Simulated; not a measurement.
Consider a 16-atom cell of (Ru,Mo) built in the hexagonal close-packed structure, site fractions Ru 0.500, Mo 0.500, short-range order 0.00 in the first shell of the mixed sites (0 is random, a negative value favours unlike neighbours), space group P1 at the end. A first relaxation with a learned potential moved the cell close to body-centred cubic, and the DFT relaxation brought it back to a slightly distorted hexagonal close-packed structure. The start of the DFT relaxation:

```
CELL_PARAMETERS angstrom
     -0.00132    -4.30211    -4.28408
     -0.00614     4.59022    -4.61110
      6.09484    -0.14010     4.45044
ATOMIC_POSITIONS crystal
  Ru 0.62899 0.37677 0.25465
  Mo 0.24838 0.50001 0.00540
  Ru 0.73986 0.98978 0.99574
  Mo 0.39249 0.13161 0.76311
  Ru 0.49380 0.75927 0.50410
  Mo 0.99379 0.24938 0.49507
  Mo 0.12410 0.87290 0.24700
  Ru 0.88985 0.62301 0.74797
  Ru 0.49294 0.24454 0.50389
  Ru 0.12327 0.37271 0.24513
  Mo 0.62643 0.87769 0.25357
  Mo 0.24645 0.00502 0.00468
  Mo 0.37854 0.61932 0.73718
  Ru 0.89130 0.12671 0.75188
  Mo 0.99085 0.74512 0.49456
  Ru 0.73895 0.50613 0.99606
```

The mixing enthalpy is taken against end members started in the hexagonal close-packed type and relaxed in the same cell and mesh. Ru kept this structure, but Mo, which is not stable in it, distorted to an orthorhombic one (Cmcm); its volume below and the mixing enthalpy refer to that distorted Mo.

Calculation: r2SCAN (plane waves to 500 eV, PAW). No spin–orbit coupling; the runs are not spin-polarised. Its k-point mesh 6×6×6, Fermi–Dirac width 0.05 eV.

```json
[
 {"end member": "Ru", "weight": "0.500", "volume per atom (Å³)": "13.49"},
 {"end member": "Mo", "weight": "0.500", "volume per atom (Å³)": "15.93"}
]
```

**Question.** Predict the alloy's volume, Mo–Ru and Ru–Ru bond lengths and mixing enthalpy.

**Answer.** 
| Quantity | Value |
|---|---|
| volume per atom | 14.61 Å³ |
| Mo–Ru bonds | 2.726 Å on average, from 2.566 to 2.889 (48) |
| Ru–Ru bonds | 2.724 Å on average, from 2.598 to 2.792 (24) |
| mixing enthalpy per site of the mixed sublattice | -118 meV |
